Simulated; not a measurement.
Functionals compared on the (11-21) surface of W2C in its 1x1 cell (cut with top plane C, bottom plane 2 C + 3 W), outermost plane spacing 0.96 Å in the ideal cut, in the program (plane waves, PAW). The structure was relaxed with PBE; the other rows are single points on it, each with its references at the same level. Cutoff 420 eV. The surface energy is the mean of two unlike faces.

Model: 45-atom slab, C15W30, 10.5 Å thick at the start, 6x6x1 mesh, Fermi-Dirac 0.1 eV, dipole correction, all atoms relaxed; held to the start's symmetry, so lower structures may exist; no spin, no spin-orbit, no U. These notes are the PBE run's.

```csv
functional,surface energy (J/m²),work function of the top face (eV),rough cost of the single point
PBE,2.41,4.73,–
LDA,2.90,5.06,about 11 core-minutes (a rough figure)
PBEsol,2.76,4.84,about 12 core-minutes (a rough figure)
RPBE,?,?,about 11 core-minutes (a rough figure)
```

### Question
Complete the blanks.

### Answer

- RPBE, surface energy (J/m²): 2.19
- RPBE, work function of the top face (eV): 4.58

The program is a quantum-chemistry and plane-wave code.
